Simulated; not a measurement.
Starting structure for Cu on the 1x1 (111) surface of fcc Pd, one in a 1x1 cell, started at the site 'hollow Pd-Pd-Pd over Pd at depth 4.5 Å'.

```xyz
5
Lattice="2.7886 0.0000 0.0000 -1.3943 2.4150 0.0000 0.0000 0.0000 26.0000" Properties=species:S:1:pos:R:3 pbc="T T T"
Pd     0.0000     1.6100     9.5922
Pd     1.3943     0.8050    11.8697
Pd     0.0000     0.0000    14.1303
Pd     0.0000     1.6100    16.4078
Cu     1.3943     0.8050    18.6878
```

Method: PBE (plane waves to 420 eV, PAW).

Slab: 5 atoms, 6.8 Å thick at the start under the adsorbate (thin: gaps and levels are the slab's own); k 12x12x1, smearing 0.1 eV, dipole-corrected; 2 atoms held, the rest relaxed; held to the start's symmetry, so lower structures may exist; no spin, no spin-orbit, no U, no dispersion correction. Held atoms (counted from 1): 1, 2.

**Question.** Which atoms move most when this structure relaxes, how far, and what energy is gained?

**Answer.** the energy falls by 0.094 eV. At the end it is bonded to 3 Pd. In PBE it is, or lies within 0.03 eV of, the lowest of the starts that converged. Moves over a fifth of the largest (Å, atoms counted from 1):

```csv
atom,Δx,Δy,Δz
Cu5,0.00,0.00,-0.19
```

Path of the relaxation:

| step | E − E_final (eV) | largest force component (eV/Å) |
|---|---|---|
| 1 | 0.094 | 0.794 |
| 2 | 0.002 | 0.175 |
| 3 | 0.000 | 0.009 |
| 4 | 0.000 | 0.009 |
